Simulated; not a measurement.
Partial pair distribution functions of a relaxed model of amorphous carbon (C$_{192}$), broadened by 0.06 Å; density 2.32 g/cm³. These are PBE-D3(BJ), scalar-relativistic without spin-orbit coupling (plane waves to 420 eV, PAW) values and carry that method's errors. In the spin-polarised cell the level spacing at the Fermi energy can part levels of unlike spin.

Preparation: random packing, a CHGNet melt and quench, and a DFT relaxation. The hot cell started wider than the set density and was brought back towards it in steps. It is the lowest in DFT energy of 4 quenches. It is a model cell: composition and starting density were chosen by hand, and all elements were melted together. The geometry includes D3(BJ) dispersion. Its density started from a set value of 2.36 and ended at 2.32 g/cm³. The simulated quench (nominally 770 K/ps over its main leg) is rapid and tends to freeze in more defects than a deposited or slowly cooled glass has. One small periodic cell is one sample of the glass; other quenches scatter about these values. Volume and shape were free in the relaxation. On a 2×2×2 Γ-centred mesh force components of up to 0.19 eV/Å stay, since the relaxation ran on one k-point at (1/4, 1/4, 1/4).

| r (Å) | g C-C |
|---|---|
| 1.15 | 0.02 |
| 1.25 | 0.26 |
| 1.35 | 2.68 |
| 1.45 | 4.63 |
| 1.55 | 1.99 |
| 1.65 | 0.41 |
| 1.75 | 0.05 |
| 1.85 | 0.01 |
| 1.95 | 0.00 |
| 2.05 | 0.01 |
| 2.15 | 0.09 |
| 2.25 | 0.55 |
| 2.35 | 1.54 |
| 2.45 | 1.93 |
| 2.55 | 1.67 |
| 2.65 | 1.28 |
| 2.75 | 0.85 |
| 2.85 | 0.67 |
| 2.95 | 0.70 |
| 3.05 | 0.71 |
| 3.15 | 0.76 |
| 3.25 | 0.87 |
| 3.35 | 0.85 |
| 3.45 | 0.88 |
| 3.55 | 1.02 |
| 3.65 | 1.26 |
| 3.75 | 1.35 |
| 3.85 | 1.18 |
| 3.95 | 1.00 |
| 4.05 | 0.93 |
| 4.15 | 0.98 |
| 4.25 | 1.05 |
| 4.35 | 0.99 |
| 4.45 | 1.00 |
| 4.55 | 1.06 |
| 4.65 | 1.15 |
| 4.75 | 1.11 |
| 4.85 | 1.09 |
| 4.95 | 1.06 |
| 5.05 | 1.05 |
| 5.15 | 1.00 |
| 5.25 | 0.90 |
| 5.35 | 0.89 |
| 5.45 | 0.89 |
| 5.55 | 0.97 |
| 5.65 | 0.99 |
| 5.75 | 1.02 |
| 5.85 | 0.97 |

Within 1.80 Å each C has 3.08 C neighbours on average.
